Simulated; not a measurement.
Base system: CdTe in the zinc blende structure (space group F-43m, No. 216; a = 6.558 Å).

Structures relaxed with plane-wave PAW DFT at the r2SCAN level (unnamed code 500 eV), scalar-relativistic without spin-orbit coupling.

Base:

Simulated powder pattern, Cu Kα1, λ = 1.54056 Å (kinematic, ideal powder, no thermal factors, no anomalous dispersion; the 14 strongest lines at most, above 2 %, up to 2θ = 90°):

```tsv
2θ (°)	I/Imax (%)	hkl
23.48	100	(111)
38.81	80	(220)
45.86	49	(311)
56.05	13	(400)
61.60	20	(331)
70.26	27	(422)
75.23	15	(511)
83.28	8.4	(440)
88.04	15	(531)
```

Modification: Zn replaces 66.7 % of the Cd, ordered in a cell of 6 atoms (starting symmetry I-4m2) and fully relaxed.

Starting cell:

```
CELL_PARAMETERS angstrom
      0.00000    -3.13425    -3.13425
      0.00000    -3.13425     3.13425
     -9.40274     3.13425     0.00000
ATOMIC_POSITIONS crystal
  Te 0.25000 0.75000 0.50000
  Te 0.58333 0.08333 0.16667
  Te 0.91667 0.41667 0.83333
  Zn 0.00000 0.00000 0.00000
  Zn 0.33333 0.33333 0.66667
  Cd 0.66667 0.66667 0.33333
```

Question: How do the reflections move or split?

Answer: 
Simulated powder pattern, Cu Kα1, λ = 1.54056 Å (kinematic, ideal powder, no thermal factors, no anomalous dispersion; the 14 strongest lines at most, above 2 %, up to 2θ = 90°):

| 2θ (°) | I/Imax (%) | hkl |
|---|---|---|
| 24.61 | 100 | (103) |
| 40.65 | 49 | (116) |
| 40.88 | 25 | (200) |
| 47.90 | 14 | (109) |
| 48.30 | 31 | (213) |
| 58.50 | 3.5 | (0 0 12) |
| 59.19 | 8.3 | (220) |
| 64.75 | 11 | (219) |
| 65.08 | 6.3 | (303) |
| 73.82 | 6.8 | (2 0 12) |
| 74.28 | 16 | (316) |
| 79.48 | 3.1 | (309) |
| 79.78 | 7.0 | (323) |
| 88.01 | 4.4 | (2 2 12) |

The indices refer to each structure's own conventional cell; one index is shown for lines that coincide. The space group is now I-4m2 (No. 119).

Each cell is one ordered arrangement of few atoms, which overstates ordering effects compared with a random alloy. Whether these cells are dynamically stable was not tested.
